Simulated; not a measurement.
This concerns the energy of the planar defects of cell A: its excess over the perfect crystal divided by two times its cross-section, so a mean of the two. Reaction: 36 TiN (rock salt) → cell A.

Cell A: a periodic cell of TiN (rock salt, Fm-3m) with two planar defects parallel to (221), composition Ti36N36, 27.1 Å² in cross-section and 26.7 Å long, its in-plane vectors held at the host's; metallic (partly filled levels) with PBE; spin state with PBE: run without spin, k-point mesh 7×3×1.
```xyz
72
Lattice="3.0031 0.0000 0.0000 0.0000 9.0093 0.0000 0.0000 0.0000 26.7209" Properties=species:S:1:pos:R:3 pbc="T T T"
Ti     3.0031     0.1171     0.7545
Ti     0.0000     5.9047     4.9624
Ti     3.0031     1.9334     6.3856
Ti     0.0000     7.9310    10.6516
Ti     3.0031     3.9287    12.0669
N      1.5016     4.7198     0.7772
N      1.5016     0.3484     2.1710
N      1.5016     6.4315     6.4051
N      1.5016     2.4230     7.8052
N      1.5016     8.4345    12.0779
Ti     1.5016     7.4550     2.9848
Ti     1.5016     3.4354     4.2823
Ti     1.5016     5.4160     9.9443
Ti     1.5016     1.4462    11.3685
N      3.0031     7.2957     0.1083
N      3.0031     2.9493     2.9161
N      3.0031     4.9313     8.5258
N      3.0031     0.9200     9.9276
Ti     1.5016     2.8288    -0.0003
Ti     1.5016     8.4327     5.6731
Ti     1.5016     4.4372     7.1196
Ti     1.5016     0.4284     8.5182
Ti     1.5016     6.3308    12.7813
N      3.0031     7.9278     4.2577
N      0.0000     3.9270     5.7157
N      3.0031    -0.0784     7.0970
N      0.0000     5.9186    11.3515
N      0.0000     1.9233    12.7877
Ti     0.0000     4.7314     2.2032
Ti     0.0000     1.0086     3.5021
Ti     3.0031     6.9301     7.8078
Ti     3.0031     2.9138     9.2181
N      1.5016     5.4265     3.5271
N      1.5016     1.4308     4.9683
N      1.5016     7.4329     9.2307
N      1.5016     3.4246    10.6255
Ti     1.5016     2.5857    14.1150
Ti     1.5016     5.8074    18.3228
Ti     1.5016     0.7694    19.7460
Ti     1.5016     3.7811    24.0121
Ti     1.5016     7.7834    25.4273
N      3.0031     6.9923    14.1376
N      0.0000     2.3544    15.5314
N      0.0000     5.2806    19.7655
N      0.0000     0.2798    21.1657
N      3.0031     3.2776    25.4383
Ti     0.0000     4.2571    16.3453
Ti     0.0000     8.2767    17.6427
Ti     0.0000     6.2961    23.3048
Ti     0.0000     1.2566    24.7289
N      1.5016     4.4164    13.4687
N      1.5016     8.7628    16.2766
N      1.5016     6.7808    21.8862
N      1.5016     1.7828    23.2880
Ti     3.0031     8.8833    13.3601
Ti     3.0031     3.2794    19.0335
Ti     0.0000     7.2749    20.4800
Ti     0.0000     2.2744    21.8787
Ti     3.0031     5.3813    26.1418
N      1.5016     3.7843    17.6182
N      1.5016     7.7851    19.0761
N      1.5016     2.7812    20.4575
N      1.5016     5.7935    24.7119
N      1.5016     0.7795    26.1482
Ti     1.5016     6.9807    15.5637
Ti     1.5016     1.6942    16.8626
Ti     1.5016     4.7820    21.1682
Ti     1.5016     8.7983    22.5785
N      3.0031     6.2856    16.8876
N      3.0031     1.2720    18.3287
N      0.0000     4.2793    22.5911
N      0.0000     8.2876    23.9859
```

Reference: TiN (rock salt, Fm-3m), 2 atoms in the cell, the relaxed perfect crystal repeated, atoms not moved again; metallic (partly filled levels) with PBE; spin state with PBE: run without spin, k-point mesh 7×3×30 on the run's own vectors.

Plane-wave PAW calculations with the program, its default PAW set, cutoff 420 eV, 500 eV for r2SCAN. The structures are at rest with PBE, within the held lattices; other levels are single points on them. Neutral cells; Fermi-Dirac smearing of at most 0.05 eV in the solids, energies taken to zero width. The lattices are those relaxed with PBE, so at other levels the solids can be strained, which adds to the spread. Larger cells are relaxed from a start prepared with the learned potential CHGNet, on a coarser mesh till forces fall under 0.03 eV/Å, which some starts already meet. A dispersion term (D3(BJ), or D4 for r2SCAN) was computed beside these levels and is taken off wherever the name lacks it. The PAW files were made for PBE and serve at the other functionals too. Space groups of crystals are read within 0.01 Å. Static lattices, no vibrational contributions. The structures are the rest points that the relaxations reached, not proven lowest. Values are for these cell sizes. The meshes may leave some tens of mJ/m² unsettled. Cell A has symmetry Pmn2₁ within 0.02 Å and got no random move, so less symmetric positions, which may lie lower, weren't tried. Values are rounded to 10 mJ/m².

Q: What value does PBE give?

A: 2160 mJ/m², for 36 TiN (rock salt) → cell A.

Q: What do the other levels give, and how wide is the spread?

A: 
| Functional | value (mJ/m²) | less PBE |
|---|---|---|
| r2SCAN | 2380 | 220 |

The levels shown span 220 mJ/m², from PBE (2160) to r2SCAN (2380).
